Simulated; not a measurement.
Subject: the formation energy of the Y9Si45H3 slab from the listed reservoirs, per area and as the mean over its two faces. It includes the heat of forming the yttrium silicide film from the elements, beside the energies of the faces and the interface, so it is not a surface energy proper and depends on the film's thickness. Reaction: 9 Y (hcp) + 45 Si (diamond) + 3/2 H2 (gas) → cell A.

Cell A: a slab of composition Y9Si45H3 built on Si (diamond, Fd-3m) (111), 57 atoms, hexagonal cell of 6.70 Å (38.9 Å²), symmetry P1 within 0.02 Å, 27.4 Å thick under 15 Å of vacuum, in-plane vectors held at the crystal's; planes from bottom to top: H3 | Si3 × 10 | Y3 | Si5 | Y3 | Si5 | Y3 | Si5, its two faces unlike (dipole correction applied); foreign atoms: two times Y bound to 8 Si at 2.91–3.16 Å; Y bound to 10 Si at 2.96–3.27 Å; Y bound to 10 Si at 2.93–3.25 Å; Y bound to 8 Si at 2.92–3.18 Å; Y bound to 10 Si at 2.95–3.31 Å; Y bound to 10 Si at 2.92–3.27 Å and others; spin state with PBE: run without spin, k-point mesh 6×6×1.
```yaml
crystal:
  lattice:
    - [6.69934, 0.00000, 0.00000]
    - [-3.34967, 5.80180, 0.00000]
    - [0.00000, 0.00000, 42.92353]
  atoms:
    - { symbol: Si, position: [0.00017, 0.00013, 0.53072] }
    - { symbol: Si, position: [0.33081, 0.33093, 0.50996] }
    - { symbol: Si, position: [0.33269, 0.33306, 0.45453] }
    - { symbol: Si, position: [0.99975, 0.33367, 0.43643] }
    - { symbol: Si, position: [0.99979, 0.33359, 0.38117] }
    - { symbol: Si, position: [0.99983, 0.00015, 0.36283] }
    - { symbol: Si, position: [0.99980, 0.00013, 0.30763] }
    - { symbol: Si, position: [0.33308, 0.33342, 0.28921] }
    - { symbol: Si, position: [0.33310, 0.33344, 0.23416] }
    - { symbol: Si, position: [0.99979, 0.33348, 0.21642] }
    - { symbol: Si, position: [0.66676, 0.33360, 0.52878] }
    - { symbol: Si, position: [0.99991, 0.66931, 0.50992] }
    - { symbol: Si, position: [0.99976, 0.66726, 0.45450] }
    - { symbol: Si, position: [0.66618, 0.66661, 0.43642] }
    - { symbol: Si, position: [0.66633, 0.66672, 0.38116] }
    - { symbol: Si, position: [0.66650, 0.33351, 0.36277] }
    - { symbol: Si, position: [0.66647, 0.33348, 0.30758] }
    - { symbol: Si, position: [0.99979, 0.66685, 0.28921] }
    - { symbol: Si, position: [0.99980, 0.66683, 0.23416] }
    - { symbol: Si, position: [0.66644, 0.66678, 0.21642] }
    - { symbol: Si, position: [0.33303, 0.66667, 0.52878] }
    - { symbol: Si, position: [0.66914, 0.00003, 0.51000] }
    - { symbol: Si, position: [0.66687, 0.00012, 0.45456] }
    - { symbol: Si, position: [0.33340, 0.00019, 0.43643] }
    - { symbol: Si, position: [0.33335, 0.00018, 0.38116] }
    - { symbol: Si, position: [0.33311, 0.66681, 0.36277] }
    - { symbol: Si, position: [0.33310, 0.66679, 0.30758] }
    - { symbol: Si, position: [0.66650, 0.00013, 0.28921] }
    - { symbol: Si, position: [0.66649, 0.00013, 0.23417] }
    - { symbol: Si, position: [0.33316, 0.00014, 0.21642] }
    - { symbol: Y, position: [0.00162, 0.34867, 0.57818] }
    - { symbol: Si, position: [0.28220, 0.28192, 0.62472] }
    - { symbol: Y, position: [0.99230, 0.33938, 0.67279] }
    - { symbol: Si, position: [0.05064, 0.04965, 0.72013] }
    - { symbol: Y, position: [0.98865, 0.32924, 0.76906] }
    - { symbol: Si, position: [0.33388, 0.33282, 0.81947] }
    - { symbol: Si, position: [0.97518, 0.00082, 0.81690] }
    - { symbol: Y, position: [0.65104, 0.65083, 0.57805] }
    - { symbol: Si, position: [0.00049, 0.71757, 0.62388] }
    - { symbol: Si, position: [0.66667, 0.33345, 0.62561] }
    - { symbol: Y, position: [0.66878, 0.66923, 0.67284] }
    - { symbol: Si, position: [0.00039, 0.66628, 0.72152] }
    - { symbol: Si, position: [0.61590, 0.33444, 0.72128] }
    - { symbol: Y, position: [0.67668, 0.67873, 0.76928] }
    - { symbol: Si, position: [0.00011, 0.66565, 0.82052] }
    - { symbol: Si, position: [0.66580, 0.30557, 0.81684] }
    - { symbol: Y, position: [0.34871, 0.00137, 0.57815] }
    - { symbol: Si, position: [0.71772, 0.00026, 0.62389] }
    - { symbol: Si, position: [0.33356, 0.66628, 0.62562] }
    - { symbol: Y, position: [0.34147, 0.99292, 0.67280] }
    - { symbol: Si, position: [0.66666, 0.00017, 0.72210] }
    - { symbol: Si, position: [0.33314, 0.61483, 0.72131] }
    - { symbol: Y, position: [0.33430, 0.99072, 0.76904] }
    - { symbol: Si, position: [0.35981, 0.69130, 0.81675] }
    - { symbol: H, position: [0.99979, 0.33350, 0.18135] }
    - { symbol: H, position: [0.66639, 0.66675, 0.18135] }
    - { symbol: H, position: [0.33321, 0.00015, 0.18135] }
```

Reference: Y (hcp, P6₃/mmc), 2 atoms in the cell, k-point mesh 24×24×10 on the run's own vectors. Conventional cell: a = b = 3.6523 Å, c = 5.6999 Å, α = β = 90.00°, γ = 120.00°.

Reference: Si (diamond, Fd-3m), 6 atoms in the cell, the relaxed perfect crystal repeated, atoms not moved again, k-point mesh 6×6×11 on the run's own vectors.

Reference: an isolated H2 molecule (singlet) in a box of 11 × 11 × 13 Å.

Computed with an electronic-structure code (plane waves, PAW), the program's default PAW set, cutoff 420 eV, 500 eV for r2SCAN. The structures are at rest with PBE, within the held lattices; other levels are single points on them. Neutral cells; Fermi-Dirac smearing of at most 0.10 eV in the solids, energies taken to zero width. The lattices are those relaxed with PBE or held as stated, so at other levels the solids can be strained, which adds to the spread. Larger cells are relaxed from a start prepared with the learned potential CHGNet, on a coarser mesh till forces fall under 0.03 eV/Å, which some starts already meet. A dispersion term (D3(BJ), or D4 for r2SCAN) was computed beside these levels and is taken off wherever the name lacks it. Nuclei at rest; no vibrational terms. No structure search was made; lower ones may exist. No correction for cell size.

Q: What value does PBE give?

A: -2.45 J/m², for 9 Y (hcp) + 45 Si (diamond) + 3/2 H2 (gas) → cell A. It is negative because forming the silicide from the elements releases more energy than the faces and the interface cost.

Q: How does the value move with the functional?

A: 
| Method | value (J/m²) | less PBE |
|---|---|---|
| r2SCAN | -2.56 | -0.11 |

The levels shown span 0.11 J/m², from r2SCAN (-2.56) to PBE (-2.45).

The program is a code for electronic structure.
